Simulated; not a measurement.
## Al3Ni2, response to strain

The parent structure is Al3Ni2 (space group P-3m1, No. 164; a = 4.003 Å, c = 4.859 Å; non-magnetic; a cell from a computed database, its experimental status unchecked). Axes: x lies along a and z along c of the hexagonal cell.

Strains are applied to the cell and any free atomic positions relax; under biaxial strain the out-of-plane vector relaxes too.

Method: plane-wave PAW DFT at the PBEsol level (unnamed code 420 eV), no spin-orbit coupling.

Notes on the quantities. pressure: mean of the normal stresses, compression positive.

```csv
case,volume per atom,pressure
base,13.49 Å³,0.0 GPa
"biaxial strain −0.56 %, plane normal [001], relaxed out of plane",13.38 Å³,1.2 GPa
isotropic strain −0.13 %,13.44 Å³,0.6 GPa
isotropic strain +2.63 %,14.58 Å³,-9.4 GPa
```

Without a gap, meshes like the base's 13×13×10 leave anisotropic stresses uncertain by several tenths of a GPa, and small strain energies with them. Stability against distortions was not tested. Starting moments died away, wholly or in part, for the base; another magnetic solution may exist. The final runs are not spin-polarised.
